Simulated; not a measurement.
# A computed series for ZnCu2GeS4: point defects

Start from an 8-atom supercell of ZnCu$_{2}$GeS$_{4}$ (space group I-4, No. 82) at its relaxed geometry.

```yaml
crystal:
  lattice:
    - [-2.67989, 2.67989, 5.32512]
    - [2.67989, -2.67989, 5.32512]
    - [5.35978, 0.00000, 0.00000]
  atoms:
    - { symbol: Cu, position: [0.00000, 0.00000, 0.00000] }
    - { symbol: Cu, position: [0.75000, 0.75000, 0.50000] }
    - { symbol: Zn, position: [0.25000, 0.25000, 0.50000] }
    - { symbol: Ge, position: [0.50000, 0.50000, 0.00000] }
    - { symbol: S, position: [0.62882, 0.12470, 0.49515] }
    - { symbol: S, position: [0.12470, 0.62882, 0.50485] }
    - { symbol: S, position: [0.38014, 0.86633, 0.00897] }
    - { symbol: S, position: [0.86633, 0.38014, 0.99103] }
```

One neutral defect a cell, atoms relaxed at fixed cell.

The values are results of PBE, without spin-orbit coupling, not measurements.

```json
[
 {"change": "perfect supercell", "pressure": "0.0 GPa", "largest displacement of a host atom from its site in the perfect cell": "–"},
 {"change": "Zn vacancy", "pressure": "-2.9 GPa", "largest displacement of a host atom from its site in the perfect cell": "0.02 Å"},
 {"change": "Cu interstitial (started 2.31 Å from the nearest host atom)", "pressure": "8.3 GPa", "largest displacement of a host atom from its site in the perfect cell": "0.18 Å"},
 {"change": "Zn on a Ge site (antisite), symmetric start", "pressure": "-0.7 GPa", "largest displacement of a host atom from its site in the perfect cell": "0.06 Å"},
 {"change": "S on a Zn site (antisite)", "pressure": "4.5 GPa", "largest displacement of a host atom from its site in the perfect cell": "0.35 Å"}
]
```

Other magnetic orders, which the real material may have, were not ruled out. The cell is small, so the values are those of an ordered compound at a high defect concentration; dilute-limit values will differ. A case with no gap was solved on a k-mesh chosen for an insulator, which is coarse for it. Defects with a symmetric start kept the site's symmetry and may sit on a saddle; the others started slightly shaken. Seeded moments were not kept for Zn vacancy, Cu interstitial (started 2.31 Å from the nearest host atom) and S on a Zn site (antisite). Spin-polarised in the final run: Zn vacancy, Cu interstitial (started 2.31 Å from the nearest host atom), Zn on a Ge site (antisite) and S on a Zn site (antisite); the other runs are not.
